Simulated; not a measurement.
Start from CdSiP₂ in the chalcopyrite structure (space group I-42d, No. 122; a = 5.644 Å, c = 10.500 Å).

The change: cell and atoms relaxed at a pressure of 2.1 GPa.

Levels (PAW): PBEsol (420 eV, no spin-orbit coupling); r2SCAN (500 eV, scalar-relativistic without spin-orbit coupling); HSE06 (420 eV, no SOC).

One geometry, relaxed with PBEsol, under each level:

```json
[
 {"level": "PBEsol", "band gap": "1.18 eV", "lowest conduction level above the VBM at special points": "Γ 1.18 eV; S 1.63 eV; S₀ 1.63 eV; M 1.78 eV", "pressure": "2.09 GPa"},
 {"level": "r2SCAN", "band gap": "1.53 eV", "lowest conduction level above the VBM at special points": "Γ 1.53 eV; S 1.98 eV; S₀ 1.98 eV; M 2.14 eV", "pressure": "3.55 GPa"},
 {"level": "HSE06", "band gap": "1.93 eV", "lowest conduction level above the VBM at special points": "Γ 1.93 eV; S 2.43 eV; S₀ 2.43 eV", "pressure": "–"}
]
```

Single points use the geometry relaxed with PBEsol. Their cutoffs differ, which shifts pressures a little. Load acts through the strain it causes; cell and atoms are relaxed under it. No phonon test of stability was made.
